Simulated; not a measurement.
The parent structure is MoS₂ in the 2H-MoS2 type structure (space group P6_3/mmc, No. 194; a = 3.1494 Å, c = 12.0915 Å; layered, stacked along the Cartesian z axis).

It is then changed as follows: a free-standing slab of 4 layers (12 atoms, 3 a layer) is cut normal to the stacking axis, with 15 Å of vacuum and the in-plane cell relaxed.

The values are results of PBE-D3(BJ), scalar-relativistic without spin-orbit coupling, earlier PAW set, not measurements.

Problem. Give the band edges at the high-symmetry points of the new zone, measured from its valence-band maximum.

Solution. 
| point | valence edge (eV) | conduction edge (eV) |
|---|---|---|
| Γ | 0.00 | 2.14 |
| M | -1.29 | 1.66 |
| K | -0.60 | 1.11 |

The gap is 0.92 eV, indirect, Γ → K–Γ (50 % along).

Stability against distortions was not tested. Labels are those of the standard path for the cell's own space group.
